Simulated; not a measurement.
A 73-atom cell of C on the O site + 1 H in alpha quartz, charge 0, off equilibrium (a step of a relaxation). Calculation: PBE, PAW (plane waves to 420 eV). 2×2×2 Γ-centred k-points, spin-polarised from a moment of 1 μB. The relaxation began from host sites, with small random moves. Other starts of this defect can end lower.

```
73
Lattice="10.042 0.000 0.000 -5.021 8.697 0.000 0.000 0.000 11.019" Properties=species:S:1:pos:R:3 pbc="T T T"
Si    -1.111     1.885     1.675
Si     2.384     0.029     3.676
Si     1.350     2.239    -0.069
C     -1.209     3.161     2.953
O      0.285     1.562     0.961
O      1.433     1.165     4.347
O      0.837     3.715     4.858
O      3.341     0.693     2.536
O      2.761     2.535     0.682
Si    -1.188     2.060     7.349
Si     2.429    -0.015     9.140
Si     1.319     2.303     5.513
O     -1.073     3.230     8.476
O      0.251     1.802     6.639
O      1.496     1.135     9.781
O      0.830     3.637    10.314
O      3.380     0.661     8.006
O      2.765     2.548     6.207
Si    -3.704     6.429     1.845
Si    -0.166     4.396     3.741
Si    -1.196     6.619    -0.008
O     -3.575     7.595     2.979
O     -2.281     6.157     1.116
O     -1.088     5.549     4.417
O     -1.700     8.077     4.842
O      0.791     5.050     2.585
O      0.242     6.885     0.699
Si    -3.717     6.421     7.353
Si    -0.118     4.337     9.186
Si    -1.202     6.702     5.554
O     -3.586     7.587     8.474
O     -2.264     6.181     6.668
O     -1.069     5.449     9.887
O     -1.665     8.000    10.291
O      0.821     5.025     8.045
O      0.249     6.939     6.242
Si     3.828     2.069     1.822
Si     7.422    -0.034     3.649
Si     6.323     2.237    -0.044
O      3.972     3.233     2.952
O      5.269     1.788     1.116
O      6.486     1.103     4.364
O      5.867     3.654     4.799
O      8.355     0.549     2.454
O      7.810     2.409     0.581
Si     3.840     2.066     7.330
Si     7.415    -0.017     9.177
Si     6.353     2.275     5.501
O      3.950     3.226     8.470
O      5.281     1.808     6.627
O      6.415     1.078     9.836
O      5.851     3.640    10.302
O      8.369     0.676     8.052
O      7.795     2.532     6.209
Si     1.296     6.408     1.845
Si     4.918     4.343     3.670
Si     3.813     6.615     0.015
O      1.405     7.577     2.971
O      2.740     6.134     1.143
O      3.956     5.446     4.374
O      3.349     7.988     4.788
O      5.873     5.039     2.553
O      5.250     6.887     0.725
Si     1.317     6.407     7.349
Si     4.897     4.341     9.181
Si     3.824     6.609     5.505
O      1.452     7.559     8.483
O      2.748     6.137     6.630
O      3.947     5.451     9.897
O      3.329     7.998    10.325
O      5.846     5.037     8.055
O      5.259     6.887     6.215
H     -2.280     2.896     3.041
```

Which atoms (counted from 1) feel the largest forces, and how much energy is released by the end of this relaxation?


```csv
atom,Fx,Fy,Fz,size (eV/Å)
H73,0.05,1.14,0.99,1.51
Si1,-0.87,0.07,0.43,0.98
C4,-0.35,-0.71,-0.54,0.96
O5,0.46,0.07,-0.09,0.48
O44,0.29,0.10,-0.33,0.45
Si48,0.17,-0.36,-0.03,0.40
```
Relaxation lowers the energy by 0.53 eV.
